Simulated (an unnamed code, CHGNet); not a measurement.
For L1₀ (CuAu-type) TiAl, the machine-learned potential CHGNet 0.3.0 (trained on PBE and PBE+U data) gives:

```
Property                       Result
---------------------  --------------
lattice constant a            2.770 Å
lattice parameter c           4.250 Å
enthalpy of formation  -0.460 eV/atom
```

### Question
What does HSE06 (unnamed code, plane waves, PAW) give for the same quantities?

### Answer

- lattice constant a: 2.801 Å (goes up by 1.1 %)
- lattice parameter c: 4.088 Å (drops by 3.8 %)
- formation enthalpy: -0.451 eV/atom (moves by +0.009 eV/atom)

For comparison: lattice constant a 2.826 Å (measured, temperature not stated, not corrected to a static lattice, P4/mmm two-atom cell, a_fct/√2; as tabulated in Zope and Mishin (2003), arXiv:cond-mat/0306298); lattice parameter c 4.077 Å (measured, temperature not stated, not corrected to a static lattice; as tabulated in Zope and Mishin (2003), arXiv:cond-mat/0306298); formation enthalpy -0.38 eV/atom (measured, temperature not stated, not corrected to a static lattice; as tabulated in Zope and Mishin (2003), arXiv:cond-mat/0306298).

Changes are worked out from the printed values.

Unless a cell is named, each level is at its own relaxed cell (CHGNet 0.3.0 16.30, HSE06 16.03 Å³/atom).

Caveats: hybrids on metals are sensitive to the k mesh and can open a false gap (HSE06); CHGNet 0.3.0 was trained on energies with Materials Project's 2020 corrections, which are fitted to measured formation enthalpies but leave Ti, Al and intermetallics such as TiAl uncorrected. The unnamed code's density-functional and Hartree–Fock values are scalar-relativistic unless marked +SOC, with PAW data made under PBE.
